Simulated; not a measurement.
A periodic model of molten La24O36: The frame is taken from the liquid, at a set temperature of 2900 K (mean kinetic temperature of the stretch 2959 K), run with the CHGNet potential and a short-range wall. O atoms were pushed apart under 1.9 Å during the dynamics, to hinder bonds among them. The volume is set by the preparation, not predicted. It is a model cell: composition and starting density were chosen by hand, and all elements were melted together. The stretch lasted under a few ps.

```
CELL_PARAMETERS angstrom
     10.40634     0.00000     0.00000
      0.00000    10.40634     0.00000
      0.00000     0.00000    10.40634
ATOMIC_POSITIONS crystal
  La 0.68736 0.19223 0.06808
  La 0.00027 0.26810 0.90243
  La 0.42368 0.99689 0.56669
  La 0.67597 0.56689 0.18769
  La 0.31221 0.15475 0.25632
  La 0.00705 0.44710 0.17792
  La 0.49298 0.87238 0.18229
  La 0.76092 0.55843 0.85305
  La 0.45922 0.33988 0.67834
  La 0.99885 0.05762 0.22796
  La 0.53464 0.80789 0.85548
  La 0.39626 0.46444 0.01120
  La 0.78845 0.90687 0.38691
  La 0.32763 0.48235 0.38947
  La 0.32500 0.11093 0.91941
  La 0.67067 0.30082 0.43638
  La 0.57075 0.65329 0.55102
  La 0.98215 0.57492 0.51652
  La 0.13212 0.22694 0.61870
  La 0.14807 0.82876 0.43052
  La 0.13070 0.57543 0.80538
  La 0.99004 0.91058 0.79054
  La 0.71626 0.10026 0.76271
  La 0.18146 0.76936 0.09643
  O  0.62094 0.35300 0.19245
  O  0.57447 0.02450 0.36743
  O  0.37991 0.25584 0.46092
  O  0.48562 0.64075 0.13986
  O  0.11238 0.25439 0.35193
  O  0.76733 0.64697 0.61690
  O  0.18515 0.55624 0.03876
  O  0.72611 0.73082 0.00484
  O  0.65387 0.88114 0.62547
  O  0.01918 0.00530 0.51963
  O  0.82865 0.00227 0.99209
  O  0.10460 0.63878 0.35473
  O  0.50249 0.04432 0.75525
  O  0.88171 0.44882 0.36406
  O  0.53911 0.45512 0.46805
  O  0.99063 0.72959 0.88770
  O  0.77712 0.27377 0.89428
  O  0.22265 0.47156 0.59359
  O  0.32331 0.35773 0.19292
  O  0.12715 0.16994 0.07941
  O  0.05445 0.75284 0.63245
  O  0.96125 0.14984 0.73786
  O  0.83621 0.46354 0.06304
  O  0.30549 0.85227 0.22793
  O  0.41209 0.78819 0.49015
  O  0.97446 0.45343 0.77534
  O  0.79153 0.10081 0.37408
  O  0.51459 0.54389 0.78341
  O  0.97508 0.84613 0.21641
  O  0.66675 0.28088 0.65325
  O  0.37657 0.86904 0.97251
  O  0.47644 0.07678 0.05949
  O  0.50072 0.26609 0.86539
  O  0.21590 0.02050 0.64977
  O  0.69015 0.73946 0.32883
  O  0.25909 0.24532 0.75457
```

Method: PBE, scalar-relativistic without spin-orbit coupling (plane waves to 420 eV, PAW). Sampling: the zone centre alone; Fermi-Dirac width 0.1 eV; no spin polarisation.

Question: What static pressure (without the ions' kinetic part) does the frame have on this sampling and cutoff?

Answer: 0.76 GPa

Question: Which atoms bear the largest forces, and how large is the r.m.s. force component?

Answer: La19 (8.15 eV/Å along [-0.40, -0.16, -0.90]), O60 (5.50 eV/Å along [0.41, 0.28, 0.87]), La7 (5.24 eV/Å along [0.97, 0.09, 0.22]), O51 (4.43 eV/Å along [0.38, 0.81, -0.45]), O48 (4.16 eV/Å along [-0.73, 0.32, 0.60]), La20 (4.15 eV/Å along [0.13, 0.70, 0.70]), La16 (4.05 eV/Å along [0.56, -0.61, -0.56]), O32 (3.47 eV/Å along [-0.70, -0.42, -0.57]). The r.m.s. component is 1.55 eV/Å.
